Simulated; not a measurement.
Starting structure for a constructed model of the (111) surface of fcc Rh, (√3x√3)R30° layer of Pb, one a cell, in the other hollow (bottom of the slab: a bare face, its two planes held).

```
CELL_PARAMETERS angstrom
      4.06233     2.34539     0.00000
     -4.06233     2.34539     0.00000
      0.00000     0.00000    30.00000
ATOMIC_POSITIONS crystal
  Rh 0.00000 0.66667 0.27306
  Rh 0.33333 0.33333 0.27306
  Rh 0.66667 0.00000 0.27306
  Rh 0.00000 0.33333 0.34677
  Rh 0.33333 0.00000 0.34677
  Rh 0.66667 0.66667 0.34677
  Rh 0.00000 0.00000 0.42047
  Rh 0.33333 0.66667 0.42047
  Rh 0.66667 0.33333 0.42047
  Rh 0.00000 0.66667 0.49418
  Rh 0.33333 0.33333 0.49418
  Rh 0.66667 0.00000 0.49418
  Rh 0.00000 0.33333 0.56789
  Rh 0.33333 0.00000 0.56789
  Rh 0.66667 0.66667 0.56789
  Rh 0.00000 0.00000 0.64160
  Rh 0.33333 0.66667 0.64160
  Rh 0.66667 0.33333 0.64160
  Pb 0.00000 0.33333 0.72694
```

These are PBE (plane waves to 420 eV, PAW) values and carry that method's errors.

Slab: 19 atoms, 13.6 Å thick at the start; k 9x9x1, smearing 0.1 eV, dipole-corrected; 6 atoms held, the rest relaxed; start symmetry kept, larger cells not searched; no spin, no spin-orbit, no U. Held atoms (counted from 1): 1, 2, 3, 4, 5, 6.

**Question.** Which atoms move most when this structure relaxes, how far, and what energy is gained?

**Answer.** the energy falls by 0.31 eV. In PBE it is, or lies within 0.01 eV a 1x1 cell of, the lowest of the 2 structures of its composition computed so far; larger cells were not tried. Moves over a fifth of the largest (Å, atoms counted from 1):

| atom | Δx | Δy | Δz |
|---|---|---|---|
| Pb19 | 0.00 | 0.00 | -0.34 |

Path of the relaxation:

```csv
step,E − E_final (eV),largest force component (eV/Å)
1,0.314,1.686
2,0.050,0.686
3,0.017,0.530
4,0.001,0.056
5,0.000,0.009
```
